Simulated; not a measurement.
**Band gap (eV)**

Cell A: Si (diamond, Fd-3m), 2 atoms in the cell, k-point mesh 10×10×10 on the run's own vectors. Conventional cell: a = b = c = 5.4697 Å, α = β = γ = 90.00°.

Cell B: Si3N4 (P6₃/m), 14 atoms in the cell, k-point mesh 12×6×6 on the run's own vectors. Conventional cell: a = b = 7.6622 Å, c = 2.9262 Å, α = β = 90.00°, γ = 120.00°.

Plane-wave PAW calculations with the program, its PAW set soft_1, cutoff 420 eV, 500 eV for r2SCAN. The structures are at rest with PBE; other levels are single points on them. HSE06 runs on coarser k-point meshes, which give the PBE gaps of the finer ones within 0.03 eV. Neutral cells; Fermi-Dirac smearing of at most 0.05 eV in the solids, energies taken to zero width. The lattices are those relaxed with PBE, so at other levels the solids can be strained, which adds to the spread. Cells are local rest points, mostly with their start's symmetry. A dispersion term ran beside these levels; it doesn't touch the electrons. Gaps are highest filled to lowest empty Kohn-Sham level on the run's k-point mesh, states of defects and surfaces included; edges off the mesh make the true gap smaller, and under 0.08 eV counts as none; a gap is called direct where the least direct separation is within 0.02 eV of it.

```json
[
 {"cell": "A", "PBE": "0.62 (indirect)", "r2SCAN": "0.80 (indirect)", "HSE06": "___"},
 {"cell": "B", "PBE": "4.25 (indirect)", "r2SCAN": "4.90 (indirect)", "HSE06": "5.69"}
]
```

Q: Fill in the missing entries.

A: 
- A, HSE06: 1.17
